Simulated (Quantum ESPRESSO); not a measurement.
# Sensitivity of a calculation on BN (F-43m, 2 atoms in the cell) to its settings

```yaml
crystal:
  lattice:
    - [0.00000, 1.83947, 1.83947]
    - [1.83947, 0.00000, 1.83947]
    - [1.83947, 1.83947, 0.00000]
  atoms:
    - { symbol: B, position: [0.00000, 0.00000, 0.00000] }
    - { symbol: N, position: [0.75000, 0.75000, 0.75000] }
```

Base run A: PBE, PseudoDojo standard norm-conserving (PBE) pseudopotentials in Quantum ESPRESSO, self-consistent single point.

Its settings: ecutwfc = 85 Ry; occupations = fixed; potentials = {B: B.upf, N: N.upf}; K_POINTS = automatic 10 10 10 0 0 0; nbnd = 8; conv_thr = 1e-10 Ry; mixing_beta = 0.7.

The starting cell comes from a database of computed structures (which also holds hypothetical and non-ambient phases and stackings), without a prior relaxation at this level. Its lattice was rescaled by a random factor within 2.5 % of one. In the base run, with a pressure of about -16 GPa the cell is away from its equilibrium volume at this level.

ΔF is the free energy per atom less that of run A. A dash stands where there is no value to compare (another energy zero or no entropy term, no result, no spin, no clean gap, or a mesh too coarse for one). Total energies depend on the potentials, the functional and any Hubbard or dispersion term, so they are compared only between runs that share all of them.

Run A gave: pressure (GPa) -15.53; gap on the mesh (eV) 4.467; k-points 47; valence electrons 8.

Runs:
- B: 3 x 1 x 1 supercell, mesh divided and rounded up; nbnd: 8 → 16; K_POINTS: automatic 10 10 10 0 0 0 → automatic 4 10 10 0 0 0
- C: input_dft: default → pw91 [PW91]
- D: ecutwfc: 85 Ry → 34 Ry
- E: nosym: default → true
- F: nbnd: 8 → 5
- G: use_all_frac: default → true
- H: startingwfc: default → atomic
- I: tstress: true → default; K_POINTS: automatic 10 10 10 0 0 0 → automatic 4 4 4 0 0 0; input_dft: default → pbe0; nqx1: default → 2; nqx2: default → 2; nqx3: default → 2; and 1 further keys [PBE0 form with exact-exchange fraction 0.1]

Problem. What does run D change against A?

Solution. The free energy goes up by 1.42 eV/atom, the pressure goes from -15.53 to -101.1 GPa and the gap on the mesh goes from 4.467 to 4.260 eV.

| run | ΔF (meV/atom) | pressure (GPa) | gap on the mesh (eV) | k-points | valence electrons |
|---|---|---|---|---|---|
| A | 0.00 | -15.53 | 4.467 | 47 | 8 |
| B | 0.00 | -15.53 | 4.467 | 106 | 24 |
| C | – | -15.05 | 4.499 | 47 | 8 |
| D | 1422.5 | -101.12 | 4.260 | 47 | 8 |
| E | 0.00 | -15.53 | 4.467 | 504 | 8 |
| F | 0.00 | -15.53 | 4.467 | 47 | 8 |
| G | 0.00 | -15.53 | 4.467 | 47 | 8 |
| H | 0.00 | -15.53 | 4.467 | 47 | 8 |
| I | – | – | 5.466 | 36 | 8 |
